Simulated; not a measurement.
## KNbO3: pressure series

Base system: KNbO₃ (space group P4mm, No. 99; a = 3.993 Å, c = 4.223 Å).

Cell and atoms are relaxed at each pressure.

Computed with PBE (plane waves to 420 eV, PAW, without spin-orbit coupling).

Notes on the quantities. band gap: an upper bound: an edge found on the path is not a true extremum; the base alone.

| case | band gap | volume per atom |
|---|---|---|
| base | 1.60 eV | 13.46 Å³ |
| pressure −2 GPa | 1.64 eV | 16.61 Å³ |
| pressure −1 GPa | 1.61 eV | 13.83 Å³ |
| pressure 1.8 GPa | 1.60 eV | 13.18 Å³ |
| pressure 9 GPa | 1.65 eV | 12.53 Å³ |
| pressure 18 GPa | 1.71 eV | 12.01 Å³ |
| pressure 30 GPa | 1.79 eV | 11.48 Å³ |
| pressure 45 GPa | 1.88 eV | 10.95 Å³ |
| pressure 60 GPa | 1.95 eV | 10.49 Å³ |

Load acts through the strain it causes; cell and atoms are relaxed under it. Stability against distortions was not tested. No other phases were tried under pressure. This is not the structure that KNbO3 has at room temperature and ambient pressure.

The program is a code for electronic structure.
